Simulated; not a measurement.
Structure of amorphous Hf₁₈O₃₉La₂ (periodic cell):

```
Hf18La2O39
1.0
    8.78693     0.38615    -0.36590
    0.38615     9.17261     0.43633
   -0.36590     0.43633     9.70591
Hf O La
18 39 2
Direct
  0.73470   0.11012   0.90093
  0.36900   0.71814   0.19799
  0.49830   0.82791   0.82219
  0.74098   0.46261   0.74722
  0.35100   0.49019   0.48473
  0.71983   0.72444   0.10337
  0.85422   0.07954   0.28587
  0.69211   0.23271   0.53546
  0.20076   0.83740   0.51142
  0.38613   0.22215   0.73529
  0.53457   0.34218   0.15340
  0.07242   0.88451   0.08506
  0.22031   0.22071   0.04872
  0.89506   0.38681   0.10876
  0.82712   0.81121   0.69965
  0.03330   0.10695   0.71840
  0.57277   0.85985   0.44621
  0.22964   0.17122   0.39414
  0.03899   0.87998   0.67733
  0.08899   0.42022   0.02155
  0.59788   0.89315   0.64648
  0.16743   0.38557   0.41159
  0.36071   0.97490   0.42531
  0.79406   0.75673   0.50424
  0.97282   0.04311   0.92285
  0.04615   0.02918   0.42369
  0.25049   0.99859   0.08066
  0.18702   0.21957   0.83568
  0.17312   0.80008   0.27960
  0.68197   0.05378   0.40839
  0.50604   0.04760   0.86428
  0.92485   0.58992   0.73983
  0.03626   0.19781   0.19635
  0.36082   0.22291   0.23057
  0.65867   0.46169   0.54073
  0.31760   0.78348   0.71123
  0.40706   0.33131   0.97901
  0.18844   0.71366   0.02470
  0.90399   0.58678   0.19459
  0.41240   0.70094   0.44644
  0.23127   0.11624   0.61451
  0.75446   0.84973   0.91725
  0.80125   0.05909   0.69332
  0.35048   0.44195   0.69247
  0.67021   0.49795   0.08435
  0.15057   0.62649   0.53247
  0.48753   0.73904   0.01889
  0.91225   0.29612   0.61825
  0.62136   0.26627   0.74611
  0.41760   0.50605   0.25941
  0.63005   0.63834   0.79290
  0.83146   0.32275   0.91430
  0.70684   0.17884   0.10553
  0.78116   0.30315   0.33172
  0.44740   0.25744   0.51355
  0.86087   0.90147   0.17600
  0.59018   0.78728   0.25247
  0.18575   0.57411   0.82677
  0.92508   0.52378   0.44884
```

Methods: PBE, scalar-relativistic without spin-orbit coupling; r2SCAN, scalar-relativistic without spin-orbit coupling; HSE06, scalar-relativistic without spin-orbit coupling. Neutral PBE cell, which sets geometry, pressure and energy: sampling: a 2×2×2 Γ-centred mesh; Fermi-Dirac width 0.02 eV; no spin polarisation. Exact exchange is cut at the faces of this 9 Å cell, which leaves hybrid gaps a finite-size error.

It comes from a melt-quench run on a machine-learned potential (CHGNet), relaxed afterwards by DFT. O atoms were pushed apart under 1.9 Å during the dynamics, to hinder bonds among them. The hot cell started wider than the set density and was brought back towards it in steps. It is the lowest in DFT energy of 2 quenches. It is a model cell: composition and starting density were chosen by hand, and all elements were melted together. No dispersion term was used. Its density started from a set value of 8.75 and ended at 8.78 g/cm³. The simulated quench (nominally 380 K/ps over its main leg) is rapid and tends to freeze in more defects than a deposited or slowly cooled glass has. One small periodic cell is one sample of the glass; other quenches scatter about these values. Volume and shape were free in the relaxation.

Question: Give the pressure, the energy against reference phases and the spacing of the highest filled and lowest empty levels.

Answer: 
```json
{
  "Pressure on a 2×2×2 Γ-centred mesh": "0.05 GPa",
  "Largest force and stress component on that mesh (the relaxation ran on the zone centre alone)": "0.11 eV/Å and 0.1 GPa",
  "Energy relative to HfO2 (P2_1/c) + hexagonal La2O3 (lowest mix at this level among the phases computed, not always the ambient ones)": "0.148 eV/atom",
  "Level gap on a 2×2×2 Γ-centred mesh (PBE)": "3.94 eV",
  "Level gap at the zone centre (PBE)": "3.97 eV",
  "Level gap at the zone centre (r2SCAN)": "4.46 eV",
  "Level gap at the zone centre (HSE06)": "5.53 eV",
  "Distance between the nearest levels spread over more than a fifth of the atoms or a third of the atoms of their main element (six at least) (PBE, zone centre)": "4.23 eV"
}
```

Question: At PBE and the zone centre, how localised are the states just below and above the Fermi level (participation number: the atoms over which a state spreads)?

Answer: The highest filled state is spread over 5.6 atoms' worth, largest on O29, with weights by element (charge in smoothed Voronoi cells) O 0.96, Hf 0.04, La 0.00. The lowest empty state is spread over 27.9 atoms' worth, largest on La58, with weights by element (charge in smoothed Voronoi cells) O 0.49, Hf 0.38, La 0.13.

At PBE the levels at the filled edge of the gap are localised (band-tail or defect states), and the nearest spread-out levels lie 4.2 eV apart at the zone centre.

Neighbours within Hf-Hf 3.34 Å, Hf-O 2.88 Å, Hf-La 3.65 Å, O-O 1.58 Å, O-La 3.00 Å, La-La 3.96 Å count as bonded. Two cations that share two anions don't count as bonded, nor two that share one unless they lie closer than Hf-Hf 3.25 Å, Hf-La 3.55 Å, La-La 3.85 Å.

Added carriers, by the program with PBE, scalar-relativistic without spin-orbit coupling on the zone centre alone. Charged cells keep the cell fixed and stand in a uniform background, with no image correction, at a width of 0.01 eV; where the count is odd the moment is locked at 1 μB, unless the neutral cell bore moments. Each starts from the undistorted neutral geometry alone. PBE's self-interaction favours spread-out carriers, so it can miss traps that a hybrid finds.

Question: What happens at PBE when the cell takes an extra electron and the atoms relax?

Answer: Relaxation lowers the charged cell by 0.50 eV. The largest moves are O42 0.27 Å, O32 0.26 Å, O51 0.20 Å, O38 0.19 Å. The level that holds the added charge spreads over 15.0 atoms' worth, most on Hf12 (weight 0.12): a carrier that is partly drawn together by the relaxation, since the lowest empty level of the undistorted neutral cell spreads over 27.9, but not held on one or a few atoms. No bond crosses its cut-off with a change of over 0.15 Å (metal-metal contacts aside). Made neutral again at that geometry, the cell lies +0.69 eV from the neutral start.

Question: What happens at PBE when the cell takes a hole and the atoms relax?

Answer: Relaxation lowers the charged cell by 0.17 eV. The largest moves are O46 0.21 Å, O27 0.20 Å, Hf12 0.18 Å, O29 0.17 Å. The level that was emptied spreads over 3.6 atoms' worth, most on O29 (weight 0.43): a localised (trapped) carrier, which neighbours of that atom can share. Bonds broken: O46-La58. Bonds formed: O37-La58. Made neutral again at that geometry, the cell lies +0.69 eV from the neutral start.
